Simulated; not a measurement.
We consider TeO₂ (P4₁2₁2, No. 92), described by G0W0@PBEsol+SOC (unnamed code hard PAW, contour deformation, complete-basis limit, spin–orbit shift from PBEsol).

Numerical settings: largest k mesh 6×6×4 (not extrapolated in the mesh).

Cell (measured lattice):

```
CELL_PARAMETERS angstrom
      4.80820     0.00000     0.00000
      0.00000     4.80820     0.00000
      0.00000     0.00000     7.61200
ATOMIC_POSITIONS crystal
  Te 0.02680 0.02680 0.00000
  Te 0.47320 0.52680 0.25000
  Te 0.97320 0.97320 0.50000
  Te 0.52680 0.47320 0.75000
  O  0.13860 0.25760 0.18620
  O  0.24240 0.63860 0.43620
  O  0.86140 0.74240 0.68620
  O  0.75760 0.36140 0.93620
  O  0.63860 0.24240 0.56380
  O  0.74240 0.86140 0.31380
  O  0.36140 0.75760 0.06380
  O  0.25760 0.13860 0.81380
```

**Question.** Estimate the band gap that the calculation returns.

**Answer.** 
* **band gap**: 4.26 eV

Note: the correction to the complete basis was taken at k points off the band edges; spin–orbit coupling enters as the shift of the gap found with a semilocal functional; cell and atoms aren't relaxed at this level.

The computed numbers hold no vibrational or temperature effects.
